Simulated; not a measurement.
Amorphous silicon nitride (Si30N40), 70 atoms at 2.76 g/cm³, one PBE-relaxed geometry, zone centre. Methods: PBE, scalar-relativistic without spin-orbit coupling; HSE06, scalar-relativistic without spin-orbit coupling. Plane waves to 420 eV (r2SCAN 500 eV); exact exchange is cut at the cell's faces. At PBE the levels at the filled edge of the gap are localised (band-tail or defect states), and the nearest spread-out levels lie 2.6 eV apart at the zone centre. The higher rungs were started with moments on some atoms, which died out.

A CHGNet melt-quench gave the starting glass, which DFT then relaxed. N atoms were pushed apart under 1.9 Å during the dynamics, to hinder bonds among them. It is the lowest in DFT energy of 2 quenches. It is a model cell: composition and starting density were chosen by hand, and all elements were melted together. No dispersion term was used. Its density started from a set value of 2.76 and ended at 2.76 g/cm³. Cooling (nominally 150 K/ps over its main leg) ran many orders faster than in experiment, which tends to leave more defects and strain. Values belong to this one cell and scatter from quench to quench. The volume was held where the preparation left it, at a PBE pressure of -3.8 GPa (tension). Stress components on the final sampling reach 6.8 GPa.

The relaxation ran on the zone centre alone. At PBE the level gap is 2.07 eV on a 2×2×2 Γ-centred mesh, and the spacing at the zone centre alone 2.15 eV.

Question: What zone-centre spacing does HSE06 give, roughly?

Answer: 3.47 eV (+1.32 eV against PBE).

The highest filled and the lowest empty state spread over these numbers of atoms (participation numbers): PBE: 7.0 and 35.5; HSE06: 7.0 and 33.7.
